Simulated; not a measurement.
**Response to strain in InAs**

Start from InAs in the zinc blende structure (space group F-43m, No. 216; a = 6.186 Å). Axes: x, y, z lie along the cube axes.

Strains are applied to the cell and any free atomic positions relax.

All numbers come from PBE (PAW, no spin-orbit coupling).

Candidates:
(a) tensor shear ε_xy = +0.86 %
(b) tensor shear ε_xy = +0.29 %
(c) tensor shear ε_xy = +1.43 %

Notes on the quantities. energy relative to the base: free energy F.

Task: Order them by energy relative to the base, lowest first.

Result: (b) tensor shear ε_xy = +0.29 % (+0.1 meV/atom), (a) tensor shear ε_xy = +0.86 % (+0.9 meV/atom), (c) tensor shear ε_xy = +1.43 % (+2.5 meV/atom)

Whether these cells are dynamically stable was not tested. The final runs are not spin-polarised.
